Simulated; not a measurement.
Start of a relaxation of (ScN)7/(TiN)7 rock salt (110) superlattice on TiN:

```
CELL_PARAMETERS angstrom
      3.00284     0.00000     0.00000
      0.00000     4.24761     0.00000
      0.00000     0.00000    22.15494
ATOMIC_POSITIONS crystal
  Sc 0.00000 0.00000 0.00000
  N  0.00000 0.50000 0.00000
  Sc 0.50000 0.50000 0.07509
  N  0.50000 0.00000 0.07509
  Sc 0.00000 0.00000 0.15018
  N  0.00000 0.50000 0.15018
  Sc 0.50000 0.50000 0.22526
  N  0.50000 0.00000 0.22526
  Sc 0.00000 0.00000 0.30035
  N  0.00000 0.50000 0.30035
  Sc 0.50000 0.50000 0.37544
  N  0.50000 0.00000 0.37544
  Sc 0.00000 0.00000 0.45053
  N  0.00000 0.50000 0.45053
  Ti 0.50000 0.50000 0.52196
  N  0.50000 0.00000 0.52196
  Ti 0.00000 0.00000 0.58973
  N  0.00000 0.50000 0.58973
  Ti 0.50000 0.50000 0.65750
  N  0.50000 0.00000 0.65750
  Ti 0.00000 0.00000 0.72526
  N  0.00000 0.50000 0.72526
  Ti 0.50000 0.50000 0.79303
  N  0.50000 0.00000 0.79303
  Ti 0.00000 0.00000 0.86080
  N  0.00000 0.50000 0.86080
  Ti 0.50000 0.50000 0.92857
  N  0.50000 0.00000 0.92857
```

Method: PBE (plane waves to 420 eV, PAW). Scalar-relativistic, without spin–orbit coupling; the runs are not spin-polarised. Its k-point mesh 12×9×2, Fermi–Dirac width 0.05 eV.

Held fixed: cell quantities a, b, angles; free forces relaxed under 0.02 eV/Å.

What does it relax into, and how much energy is released?

The energy falls by 0.126 eV, and the end has space group Pmmm, which the start had and the run cannot lower.

```
CELL_PARAMETERS angstrom
      3.00284     0.00000     0.00000
      0.00000     4.24761     0.00000
      0.00000     0.00000    22.01216
ATOMIC_POSITIONS crystal
  Sc 0.00000 0.00000 0.00279
  N  0.00000 0.50000 0.99846
  Sc 0.50000 0.50000 0.07684
  N  0.50000 0.00000 0.07530
  Sc 0.00000 0.00000 0.15109
  N  0.00000 0.50000 0.14996
  Sc 0.50000 0.50000 0.22526
  N  0.50000 0.00000 0.22526
  Sc 0.00000 0.00000 0.29944
  N  0.00000 0.50000 0.30057
  Sc 0.50000 0.50000 0.37369
  N  0.50000 0.00000 0.37522
  Sc 0.00000 0.00000 0.44774
  N  0.00000 0.50000 0.45207
  Ti 0.50000 0.50000 0.52040
  N  0.50000 0.00000 0.52178
  Ti 0.00000 0.00000 0.58953
  N  0.00000 0.50000 0.58878
  Ti 0.50000 0.50000 0.65633
  N  0.50000 0.00000 0.65741
  Ti 0.00000 0.00000 0.72526
  N  0.00000 0.50000 0.72526
  Ti 0.50000 0.50000 0.79420
  N  0.50000 0.00000 0.79311
  Ti 0.00000 0.00000 0.86100
  N  0.00000 0.50000 0.86174
  Ti 0.50000 0.50000 0.93013
  N  0.50000 0.00000 0.92875
```
